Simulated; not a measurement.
A calculation on 1T (CdI2-type) PtTe2 returned lattice constant a 4.084 Å, lattice parameter c 5.430 Å.

For reference: lattice constant a 4.026 Å (measured, temperature not stated, no zero-point or thermal correction; as tabulated in Pelayo et al. (2023), arXiv:2312.15371); lattice parameter c 5.221 Å (measured, temperature not stated, no zero-point or thermal correction; as tabulated in Pelayo et al. (2023), arXiv:2312.15371).

**Question.** Which level of theory produced these numbers?
(A) PBE-D3(BJ)
(B) PBE+SOC
(C) LC-ωPBE
(D) PBEsol-D3(BJ)

**Answer.** B, PBE+SOC

The others give: PBE-D3(BJ) 4.054 Å, 5.093 Å; PBEsol-D3(BJ) 4.009 Å, 4.958 Å; LC-ωPBE 3.910 Å, 6.786 Å.

Unless a cell is named, each level is at its own relaxed cell (LC-ωPBE 29.94, PBE+SOC 26.15, PBE-D3(BJ) 24.16, PBEsol-D3(BJ) 23.01 Å³/atom).

Caveats: for a layered or molecular solid the relaxed cell lies over 5 % above the published volume, where the minimum can be shallow (LC-ωPBE, PBE+SOC); the cell comes from a level without a dispersion term, which matters for the spacing of layers, chains or molecules (LC-ωPBE, PBE+SOC). The program's density-functional and Hartree–Fock values are scalar-relativistic unless marked +SOC, with PAW data made under PBE.
